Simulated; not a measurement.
**Alloy series in hypothetical P6_3/mmc SnSe2**

The reference is SnSe₂ in the 2H-MoS2 type structure (space group P6_3/mmc, No. 194; a hypothetical phase, not in the database extracts checked; layered, stacked along the Cartesian z axis).

```
SnSe2
1.0
    3.83345     0.00000     0.00000
   -1.91673     3.31987     0.00000
    0.00000     0.00000    11.50657
Sn Se
2 4
Direct
  0.33333   0.66667   0.25000
  0.66667   0.33333   0.75000
  0.33333   0.66667   0.59895
  0.66667   0.33333   0.09895
  0.66667   0.33333   0.40105
  0.33333   0.66667   0.90105
```

The other end (x = 1) is PbSe$_{2}$ (space group P6_3/mmc, No. 194; a hypothetical phase, not in the database extracts checked): 26.20 Å³/atom, gap zero; this end may not be an ambient phase.

Pb replaces a fraction x of Sn; each row is one arrangement (x, atoms in the cell, starting space group or random), fully relaxed.

Computed with Kohn–Sham DFT with the PBE-D3(BJ) functional, run with PAW and 420 eV plane waves, no spin-orbit coupling.

Notes on the quantities. mixing energy: to 0.01 eV only: unlike meshes or grids; against an end that may be hypothetical.

```csv
variant,mixing energy,shortest interatomic distance
base,–,281.4 pm
"x(Pb) = 0.25, 12 atoms, Pmm2",-0.07 eV/atom,248.7 pm
"x(Pb) = 0.5, 6 atoms, P-6m2",+0.01 eV/atom,285.0 pm
"x(Pb) = 0.5, 12 atoms, P-3m1",0.00 eV/atom,283.6 pm
```

The x(Pb) = 0.25 cell left the parent structure on relaxation: one in-plane axis grew from 3.86 to 4.25 Å and much shorter contacts formed. Its mixing energy of -0.07 eV/atom therefore includes this structural change and is no sign that Pb and Sn mix favourably in the parent structure. Each cell is one ordered arrangement of few atoms, which overstates ordering effects compared with a random alloy. With Pb present, leaving out spin-orbit coupling can change the band edges. No phonon test of stability was made. All final runs are without spin polarisation. The zero or small gap of Sn3PbSe8 can change with the level of theory.
